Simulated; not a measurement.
**A computed series for La2O3: pressure series**

Take La₂O₃ (space group P-3m1, No. 164; a = 3.940 Å, c = 6.188 Å) as the base.

Cell and atoms are relaxed at each pressure.

Calculations: Kohn–Sham DFT with the PBE functional, run with PAW and 420 eV plane waves, no spin-orbit coupling.

```tsv
variant	band gap	shortest interatomic distance	width of the top valence band
base	3.83 eV	2.370 Å	0.36 eV
pressure −2 GPa	3.82 eV	2.379 Å	0.35 eV
pressure −1 GPa	3.83 eV	2.374 Å	0.36 eV
pressure 3 GPa	3.85 eV	2.358 Å	0.38 eV
pressure 7 GPa	3.87 eV	2.344 Å	0.42 eV
pressure 15 GPa	3.84 eV	2.321 Å	0.49 eV
pressure 30 GPa	3.74 eV	2.290 Å	0.56 eV
pressure 50 GPa	3.70 eV	2.246 Å	0.55 eV
pressure 75 GPa	3.68 eV	2.192 Å	0.64 eV
pressure 100 GPa	3.62 eV	2.148 Å	0.71 eV
```

Load acts through the strain it causes; cell and atoms are relaxed under it. No phonon test of stability was made. Competing high-pressure phases were not computed.
